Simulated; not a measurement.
A periodic model of amorphous Si24O51Al2: The frame is taken from the quench, at a set temperature of 300 K (mean kinetic temperature of the stretch 339 K), run with the CHGNet potential and a short-range wall. O atoms were pushed apart under 1.9 Å during the dynamics, to hinder bonds among them. The volume is set by the preparation, not predicted. It is a model cell: composition and starting density were chosen by hand, and all elements were melted together. The stretch lasted under a few ps.

```xyz
77
Lattice="10.4588 0.0000 0.0000 0.0000 10.4588 0.0000 0.0000 0.0000 10.4588" Properties=species:S:1:pos:R:3 pbc="T T T"
Si     3.7776     5.1702     2.4175
Si     4.0726     3.1821     6.2907
Si     3.9696    10.2102     3.0981
Si    10.1736     9.5015     8.2372
Si     7.0854     3.9608     5.9234
Si     3.0584     6.1188     5.0435
Si     7.6384     6.1267     3.7784
Si     7.6255     8.0473     7.8445
Si     1.1191     3.8048     3.1378
Si     2.0260     1.5053     4.3885
Si     3.6788     6.0811     7.4459
Si     0.1876     7.0007     3.9660
Si     0.6980     1.9773     8.7223
Si    10.3796     6.0156     1.2655
Si     6.5704     5.3521     8.5861
Si     9.6645     2.9630     0.7163
Si     1.5302     7.2103     9.5137
Si     7.0563     9.3419     3.5471
Si     3.9288     7.9736     0.9927
Si     4.7736     2.3044     1.4597
Si     7.5762     5.1190     0.9239
Si     5.7391     9.6799     9.3801
Si     3.7968     1.6194     8.9737
Si     9.1017     9.1140     5.4867
O      7.4956     9.8353     2.0775
O      7.1130     7.6185     3.4766
O     10.4545     4.2737     1.8477
O      0.2703     2.9674     7.4798
O      6.3977     5.2619    10.1945
O      4.1622     6.4105     1.3926
O      9.0937     1.6064     1.3311
O      2.6527     7.9372    10.4362
O      4.5112     3.7375     2.1304
O     10.1816     8.5248     4.3844
O      3.8097     7.1364     6.1501
O      0.3626     2.8483    10.1569
O      4.1346     5.6783     3.9299
O      8.4249     3.1306     5.5119
O      3.5100     8.8976     2.2860
O      3.2591     4.7670     6.2737
O      8.8057     6.2833     1.0491
O      8.3788     3.8892     0.2767
O      8.7678     8.7164     8.7170
O      4.2262     2.5886     7.7511
O      5.0250     5.7224     8.0746
O      2.2000     1.5235     8.7617
O      2.4476     6.2863     8.4201
O      8.1479     7.9786     6.1876
O     10.0611     9.8273     6.5923
O      0.8873     8.4140     8.5389
O      5.4836     9.8558     3.6330
O      0.5138     4.0866     4.5678
O      0.6115     1.3548     5.1852
O      6.3321     1.9955     1.4868
O      4.4325     0.1253     8.7630
O      2.8214     0.0779     4.1671
O      6.8794     0.2214     9.9965
O      5.1298     8.6560     0.1043
O      8.0259     9.9521     4.7053
O      7.5558     6.5345     8.2637
O      7.0839     5.1847     2.4695
O      4.2436     2.2709    10.3765
O     10.3776     0.5243     8.9250
O      0.6180     6.0800    10.2446
O      5.5735     3.3227     5.5799
O      2.1748     4.9119     2.5263
O      1.5685     6.6050     4.7978
O      0.4859     7.0740     2.3236
O      6.1977     8.7416     8.0415
O      1.7607     2.3855     3.0006
O      9.3230     6.0540     4.0076
O      7.0410     5.4226     5.1244
O      4.0018     1.0659     2.1497
O      3.0957     2.3354     5.3464
O      6.9471     4.1110     7.6108
Al    10.2264     2.8762     5.7075
Al     7.4955     0.7806     1.0136
```

Level of theory: PBE, scalar-relativistic without spin-orbit coupling (plane waves to 420 eV, PAW). Sampling: the zone centre alone; Fermi-Dirac width 0.02 eV; no spin polarisation.

### Question
What static pressure (without the ions' kinetic part) does the frame have on this sampling and cutoff?

### Answer
-0.99 GPa

### Question
Give the DFT forces beside those of the CHGNet potential, and the mean absolute difference of the components.

### Answer

| atom | Fx | Fy | Fz | Fx CHGNet | Fy CHGNet | Fz CHGNet |
|---|---|---|---|---|---|---|
| Si1 | 0.97 | -0.36 | -0.97 | 0.84 | -0.29 | -0.83 |
| Si2 | 1.17 | -0.09 | -1.91 | 1.17 | 0.24 | -1.78 |
| Si3 | 2.06 | 0.17 | -0.44 | 1.70 | 0.16 | -0.48 |
| Si4 | -1.01 | 0.85 | -0.72 | -0.92 | 0.88 | -0.70 |
| Si5 | 0.15 | -0.22 | 0.31 | 0.05 | -0.14 | 0.32 |
| Si6 | 1.94 | 0.28 | 1.43 | 1.88 | 0.31 | 1.29 |
| Si7 | 0.40 | -0.46 | 0.06 | 0.40 | -0.64 | 0.03 |
| Si8 | 0.90 | 0.13 | -3.18 | 0.77 | 0.05 | -3.19 |
| Si9 | -0.73 | 2.33 | -1.33 | -0.82 | 2.46 | -1.27 |
| Si10 | -0.45 | -0.99 | 1.76 | -0.29 | -0.90 | 1.57 |
| Si11 | -1.29 | 0.82 | -1.44 | -1.18 | 0.71 | -1.27 |
| Si12 | -1.14 | 1.71 | -0.53 | -0.85 | 1.62 | -0.45 |
| Si13 | -2.25 | 1.16 | -0.25 | -2.28 | 1.14 | -0.04 |
| Si14 | -0.98 | -1.02 | -0.45 | -0.83 | -1.13 | -0.33 |
| Si15 | -1.53 | -0.94 | -0.76 | -1.68 | -0.90 | -0.71 |
| Si16 | -2.32 | 0.19 | 1.76 | -2.24 | 0.22 | 1.97 |
| Si17 | 2.09 | 0.85 | -2.08 | 2.09 | 0.88 | -2.09 |
| Si18 | -0.89 | -0.46 | -2.77 | -0.83 | -0.63 | -2.34 |
| Si19 | -0.23 | 1.01 | -0.67 | -0.17 | 0.97 | -0.59 |
| Si20 | 1.49 | -1.41 | -0.87 | 1.18 | -1.17 | -0.79 |
| Si21 | 0.21 | 1.17 | -0.42 | -0.02 | 1.17 | -0.52 |
| Si22 | -0.69 | 1.13 | 0.17 | -0.72 | 0.90 | 0.15 |
| Si23 | 0.23 | -0.94 | 0.43 | 0.19 | -0.86 | 0.32 |
| Si24 | 1.67 | -1.14 | 0.67 | 1.77 | -1.15 | 0.66 |
| O25 | 0.45 | -0.02 | 0.45 | 0.54 | 0.01 | 0.33 |
| O26 | -0.13 | 1.38 | 0.61 | -0.11 | 1.47 | 0.61 |
| O27 | -0.62 | -0.71 | -0.39 | -0.77 | -0.44 | -0.53 |
| O28 | -0.08 | -0.97 | -0.09 | -0.09 | -0.88 | -0.09 |
| O29 | 0.78 | -0.01 | 1.39 | 0.88 | 0.00 | 1.38 |
| O30 | 0.03 | -1.07 | 0.77 | -0.03 | -0.97 | 0.80 |
| O31 | 0.26 | 0.32 | -0.34 | 0.17 | 0.21 | -0.25 |
| O32 | -1.19 | -0.14 | -0.04 | -1.24 | -0.20 | -0.03 |
| O33 | -0.89 | 1.99 | 0.34 | -0.81 | 1.77 | 0.34 |
| O34 | 0.36 | -1.23 | 0.15 | 0.37 | -1.21 | 0.11 |
| O35 | -1.12 | -1.00 | 0.04 | -1.19 | -1.18 | 0.02 |
| O36 | 1.85 | -0.67 | -2.52 | 1.95 | -0.69 | -2.61 |
| O37 | -0.35 | 0.41 | 0.25 | -0.39 | 0.29 | 0.07 |
| O38 | 0.08 | 0.17 | 0.55 | 0.08 | 0.18 | 0.57 |
| O39 | -0.15 | -1.40 | -1.01 | -0.12 | -1.33 | -1.01 |
| O40 | 0.06 | 0.43 | 0.54 | 0.02 | 0.53 | 0.44 |
| O41 | -0.69 | -0.26 | -0.56 | -0.66 | -0.21 | -0.60 |
| O42 | 0.95 | -1.01 | -0.08 | 1.04 | -0.99 | 0.08 |
| O43 | 2.00 | 1.63 | 0.51 | 2.05 | 1.64 | 0.49 |
| O44 | 0.47 | 0.96 | -0.10 | 0.42 | 0.79 | -0.07 |
| O45 | 1.93 | -0.40 | 1.33 | 1.94 | -0.38 | 1.33 |
| O46 | 1.43 | -0.26 | 0.37 | 1.50 | -0.29 | 0.39 |
| O47 | -0.90 | 0.35 | 0.61 | -0.86 | 0.33 | 0.58 |
| O48 | -0.31 | -0.05 | 2.47 | -0.35 | 0.02 | 2.52 |
| O49 | -0.38 | -0.46 | 1.54 | -0.41 | -0.61 | 1.62 |
| O50 | 0.32 | -1.13 | 1.20 | 0.31 | -1.17 | 1.18 |
| O51 | -0.36 | -0.12 | 1.23 | -0.18 | -0.15 | 1.21 |
| O52 | -0.03 | -0.38 | 0.53 | -0.16 | -0.52 | 0.61 |
| O53 | 0.42 | 0.98 | -0.82 | 0.47 | 1.07 | -0.89 |
| O54 | 0.19 | 0.60 | 0.30 | 0.29 | 0.46 | 0.29 |
| O55 | 0.93 | -0.41 | 0.57 | 0.98 | -0.43 | 0.57 |
| O56 | -1.04 | 0.39 | 0.54 | -0.95 | 0.40 | 0.54 |
| O57 | -1.17 | -1.64 | -2.33 | -1.19 | -1.60 | -2.14 |
| O58 | 0.17 | -0.13 | -0.11 | 0.29 | 0.00 | -0.18 |
| O59 | -1.29 | 1.52 | -0.83 | -1.54 | 1.51 | -1.03 |
| O60 | 0.72 | -0.67 | 0.31 | 0.76 | -0.63 | 0.28 |
| O61 | 0.07 | 0.05 | 0.62 | 0.16 | 0.04 | 0.70 |
| O62 | -0.64 | 0.62 | -0.68 | -0.60 | 0.55 | -0.65 |
| O63 | -0.48 | -0.72 | -0.33 | -0.44 | -0.71 | -0.33 |
| O64 | 0.14 | 0.53 | 0.53 | 0.11 | 0.47 | 0.50 |
| O65 | -0.77 | -0.05 | 0.46 | -0.79 | -0.11 | 0.49 |
| O66 | 0.21 | 0.10 | 0.11 | 0.32 | 0.16 | 0.01 |
| O67 | -0.84 | 0.04 | -0.55 | -0.90 | 0.01 | -0.62 |
| O68 | 0.94 | -0.12 | 0.63 | 0.91 | -0.05 | 0.63 |
| O69 | -0.83 | 1.28 | 1.27 | -0.86 | 1.37 | 1.21 |
| O70 | 0.54 | -1.92 | -0.40 | 0.59 | -2.03 | -0.22 |
| O71 | -0.95 | -0.04 | -0.02 | -1.01 | -0.10 | -0.07 |
| O72 | 0.01 | -0.36 | 0.20 | 0.04 | -0.31 | 0.14 |
| O73 | -0.43 | -0.26 | 0.37 | -0.36 | -0.23 | 0.33 |
| O74 | 0.02 | 0.35 | -0.31 | -0.01 | 0.37 | -0.22 |
| O75 | 0.65 | 0.05 | -0.37 | 0.71 | -0.02 | -0.49 |
| Al76 | -0.53 | -0.46 | 1.05 | -0.55 | -0.36 | 0.91 |
| Al77 | 0.45 | 0.17 | 2.21 | 0.49 | 0.22 | 1.85 |
(forces in eV/Å)
Mean absolute difference 0.077 eV/Å against an r.m.s. DFT component of 0.97 eV/Å.
